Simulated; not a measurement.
Consider the energy of the reaction as written. Reaction: 2 Se (P3₁21) + 2 In (I4/mmm) → cell A. A negative value means that the right-hand side lies lower.

Cell A: a slab of InSe (P6₃/mmc) cut along (0001), 4 atoms, hexagonal cell of 4.03 Å (14.1 Å²), symmetry P-6m2, 5.4 Å thick under 16 Å of vacuum, in-plane vectors held at the crystal's; planes from bottom to top: Se | In × 2 | Se, a single layer held together by In–In bonds; all atoms within 0.5 Å of the crystal's sites, so no reconstruction; the host is a cell from a database of computed structures that this text hasn't matched to a measured one; spin state with PBE: run without spin, k-point mesh 8×8×1.
```yaml
crystal:
  lattice:
    - [4.03173, 0.00000, 0.00000]
    - [-2.01587, 3.49158, 0.00000]
    - [0.00000, 0.00000, 20.98475]
  atoms:
    - { symbol: In, position: [0.66667, 0.33333, 0.43339] }
    - { symbol: In, position: [0.66667, 0.33333, 0.56661] }
    - { symbol: Se, position: [0.33333, 0.66667, 0.37180] }
    - { symbol: Se, position: [0.33333, 0.66667, 0.62820] }
```

Reference: Se (P3₁21), 3 atoms in the cell, k-point mesh 12×12×8 on the run's own vectors. Conventional cell: a = 4.066 Å, b = 4.066 Å, c = 5.131 Å, α = 90.00°, β = 90.00°, γ = 120.00°.

Reference: In (I4/mmm), 1 atom in the cell, k-point mesh 24×24×24 on the run's own vectors. Conventional cell: a = 3.3743 Å, b = 3.3743 Å, c = 4.5822 Å, α = 90.00°, β = 90.00°, γ = 90.00°. This relaxed cell is an fcc lattice squeezed along c, whereas real indium is fcc stretched along c.

All numbers come from an electronic-structure code, plane waves with PAW, the program's default PAW set, cutoff 420 eV, 500 eV for r2SCAN. The structures are at rest with PBE+D3(BJ), within the held lattices; other levels are single points on them. HSE06 runs on coarser k-point meshes, mended by the PBE difference between the two meshes. Some cells are metallic or hold partly filled levels, where a hybrid on a coarse mesh is less sure. Neutral cells; Fermi-Dirac smearing of at most 0.10 eV in the solids, energies taken to zero width. The lattices are those relaxed with PBE+D3(BJ), so at other levels the solids can be strained, which adds to the spread. A dispersion term (D3(BJ), or D4 for r2SCAN) was computed beside these levels and is taken off wherever the name lacks it. No zero-point or thermal terms. Spin-orbit coupling is left out. Values are for these cell sizes.

### Question
Estimate the value that PBE returns for this input.

### Answer
-2.15 eV, for 2 Se (P3₁21) + 2 In (I4/mmm) → cell A.

### Question
How does the value move with the functional?

### Answer
```json
[
 {"Level": "PBE+D3(BJ)", "value (eV)": "-1.65", "less PBE": "0.50"},
 {"Level": "r2SCAN", "value (eV)": "-2.75", "less PBE": "-0.60"},
 {"Level": "r2SCAN+D4", "value (eV)": "-2.54", "less PBE": "-0.39"},
 {"Level": "HSE06", "value (eV)": "-2.69", "less PBE": "-0.54"}
]
```

The levels span 1.10 eV, from r2SCAN (-2.75) to PBE+D3(BJ) (-1.65).
